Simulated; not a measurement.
The parent structure is TaC in the rock salt structure (space group Fm-3m, No. 225; a = 4.462 Å).

Structures relaxed with DFT with r2SCAN, PAW potentials and a 500 eV plane-wave cutoff, no spin-orbit coupling.

Base:

Simulated powder pattern, Cu Kα1, λ = 1.54056 Å (kinematic, ideal powder, no thermal factors, no anomalous dispersion; the 14 strongest lines at most, above 2 %, up to 2θ = 90°):

```csv
2θ (°),I/Imax (%),hkl
34.79,100,(111)
40.39,63,(200)
58.45,43,(220)
69.85,43,(311)
73.45,15,(222)
87.34,7.3,(400)
```

Now apply this change: an isotropic linear strain of +4.74 %; the atoms relax in the strained cell.

Where do the lines fall after the change?


Simulated powder pattern, Cu Kα1, λ = 1.54056 Å (kinematic, ideal powder, no thermal factors, no anomalous dispersion; the 14 strongest lines at most, above 2 %, up to 2θ = 90°):

```
2θ (°)  I/Imax (%)    hkl
------  ----------  -----
33.17          100  (111)
38.49           64  (200)
55.57           45  (220)
66.27           45  (311)
69.63           15  (222)
82.48          7.3  (400)
```

The indices refer to the base's conventional cell; one index is shown for lines that coincide.

Stability against distortions was not tested. The final runs are not spin-polarised. An odd electron count without spin: TaC.
